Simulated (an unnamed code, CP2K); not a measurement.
An unnamed-code input for a self-consistent single point of RuAl (P1, 2 atoms in the cell) (DFT, PBEsol, plane waves, default PAW files made with PBE):

Unnamed-code input:
```yaml
crystal:
  lattice:
    - [2.99000000, 0.00000000, 0.00000000]
    - [0.00000000, 2.99000000, 0.00000000]
    - [0.00000000, 0.00000000, 2.99000000]
  atoms:
    - { symbol: Al, position_ang: [1.48764161, 1.47125043, 1.47880616] }
    - { symbol: Ru, position_ang: [0.00735839, 0.02374957, 0.01619384] }
kpoints:
  mp_grid:
    grid: [7, 7, 7]
hamiltonian:
  xc: pbesol
  pseudopotentials:
    kind: paw
scf:
  occupations:
    method: gaussian
    width: 0.05
output:
  forces: true
  eigenvalues: true
  stress: true
```

Problem. Translate this input to CP2K.

Solution. This is the input that was run; spellings and numerical settings could be chosen otherwise.

```
&GLOBAL
  PROJECT rual
  RUN_TYPE ENERGY_FORCE
  PRINT_LEVEL MEDIUM
&END GLOBAL
&FORCE_EVAL
  METHOD Quickstep
  STRESS_TENSOR ANALYTICAL
  &DFT
    BASIS_SET_FILE_NAME BASIS_MOLOPT
    POTENTIAL_FILE_NAME GTH_POTENTIALS
    &QS
      METHOD GPW
      EPS_DEFAULT 1E-11
    &END QS
    &MGRID
      CUTOFF 500
      REL_CUTOFF 50
      NGRIDS 5
    &END MGRID
    &SCF
      SCF_GUESS ATOMIC
      EPS_SCF 1E-7
      MAX_SCF 100
      ADDED_MOS 4
      &DIAGONALIZATION
        ALGORITHM STANDARD
      &END DIAGONALIZATION
      &MIXING
        METHOD BROYDEN_MIXING
        ALPHA 0.3
        NBUFFER 8
        BETA 1
      &END MIXING
      &SMEAR ON
        METHOD GAUSSIAN
        SIGMA [eV] 0.05
      &END SMEAR
    &END SCF
    &KPOINTS
      SCHEME MONKHORST-PACK 7 7 7
    &END KPOINTS
    &XC
      &XC_FUNCTIONAL
        &PBE
          PARAMETRIZATION PBESOL
        &END PBE
      &END XC_FUNCTIONAL
    &END XC
    &PRINT
      &MO
        EIGENVALUES T
        OCCUPATION_NUMBERS T
        NDIGITS 8
        FILENAME mo
        &EACH
          QS_SCF 0
        &END EACH
        ADD_LAST NUMERIC
      &END MO
      &MULLIKEN ON
      &END MULLIKEN
    &END PRINT
  &END DFT
  &SUBSYS
    &CELL
      A 2.99000000 0.00000000 0.00000000
      B 0.00000000 2.99000000 0.00000000
      C 0.00000000 0.00000000 2.99000000
      PERIODIC XYZ
    &END CELL
    &COORD
      SCALED
      Al       0.49753900     0.49205700     0.49458400
      Ru       0.00246100     0.00794300     0.00541600
    &END COORD
    &KIND Al
      BASIS_SET DZVP-MOLOPT-SR-GTH-q3
      POTENTIAL GTH-PBE-q3
    &END KIND
    &KIND Ru
      BASIS_SET DZVP-MOLOPT-SR-GTH-q16
      POTENTIAL GTH-PBE-q16
    &END KIND
  &END SUBSYS
  &PRINT
    &FORCES ON
    &END FORCES
    &STRESS_TENSOR ON
    &END STRESS_TENSOR
  &END PRINT
&END FORCE_EVAL
```

Basis, cutoffs, solver keys and any potentials are the target program's own. This input uses DFT PBEsol, GPW, DZVP-MOLOPT-SR-GTH basis, GTH-PBE potentials (GTH_POTENTIALS).

The starting cell has typed, rounded lattice constants, without a prior relaxation at this level. Its atoms were displaced at random from the sites of space group no. 221.
